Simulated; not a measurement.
```yaml
crystal:
  lattice:
    - [2.49060, 0.00000, 0.00000]
    - [-1.24530, 2.15692, 0.00000]
    - [0.00000, 0.00000, 24.37012]
  atoms:
    - { symbol: Co, position: [0.00000, 0.00000, 0.00000], spin: 1.7 }
    - { symbol: Co, position: [0.33333, 0.66667, 0.08303], spin: 1.7 }
    - { symbol: Co, position: [0.66667, 0.33333, 0.16653], spin: 1.7 }
    - { symbol: Co, position: [0.00000, 0.00000, 0.25000], spin: 1.7 }
    - { symbol: Co, position: [0.33333, 0.66667, 0.33347], spin: 1.7 }
    - { symbol: Co, position: [0.66667, 0.33333, 0.41697], spin: 1.7 }
    - { symbol: Co, position: [0.00000, 0.00000, 0.50000], spin: 1.7 }
    - { symbol: Co, position: [0.66667, 0.33333, 0.58303], spin: 1.7 }
    - { symbol: Co, position: [0.33333, 0.66667, 0.66653], spin: 1.7 }
    - { symbol: Co, position: [0.00000, 0.00000, 0.75000], spin: 1.7 }
    - { symbol: Co, position: [0.66667, 0.33333, 0.83347], spin: 1.7 }
    - { symbol: Co, position: [0.33333, 0.66667, 0.91697], spin: 1.7 }
```

Method: PBE (plane waves to 420 eV, PAW). Scalar-relativistic, without spin–orbit coupling. Its k-point mesh 27×27×4, Fermi–Dirac width 0.1 eV.

Q: This stack holds a planar fault. Which, and at what energy?

A: 2 × twin boundary in 3C of Co (in a parent form that need not be the stable one; started ferromagnetic), layers hccccchccccc; about -50 mJ/m² each.
